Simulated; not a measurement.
SnO₂ under load (space group P4_2/mnm), r2SCAN, rigid bands run with an electronic-structure code. Condition of this run: uniaxial stress along c of -8 GPa (compression positive) (the target of the relaxation). Band gap 1.48 eV, N_c = 2.08e18 cm⁻³ and N_v = 4.83e19 cm⁻³ at 300 K, conductivity masses along y (a = (4.72, 0.00, 0.00) Å; b = (0.00, 4.72, 0.00) Å; c = (0.00, 0.00, 3.31) Å) of 0.211 mₑ (electrons) and 1.53 mₑ (holes). Take k_BT = 0.02585 eV.

A film of it is 5 nm thick, with its normal along the direction named. Estimate the confinement energies in an infinite well.

ħ²π²/(2m t²) = 0.376 eV·nm²/(m/mₑ × t²) gives 71.3 meV for electrons and 9.83 meV for holes, so the gap would widen to about 1.56 eV. Finite barriers and nonparabolic bands lower this, and with several valleys or bands the heaviest mass along the normal sets the lowest level, not this average.

Find the intrinsic carrier density and the intrinsic Fermi level.

n_i = √(N_c N_v) exp(−E_g/2k_BT) = 1.00e19 × exp(−28.62) = 3.7e6 cm⁻³. The level lies (k_BT/2) ln(N_v/N_c) = 41 meV from mid-gap (positive towards the conduction band). Each 0.1 eV added to the gap lowers n_i by a factor of 6.9.

What thermal injection velocity √(2k_BT/πm) limits a ballistic channel along the direction named?

1.17e7 cm/s for electrons and 4.35e6 cm/s for holes, a ratio of √(m_h/m_e) = 2.69, for dilute carriers.

Rigid bands with the computed gap; masses take one relaxation time for all states. Spin-orbit coupling is left out; where it splits the top of the valence band, N_v and the p-type Seebeck coefficient come out somewhat high without it. Geometry: cell and atoms relaxed with PBEsol.
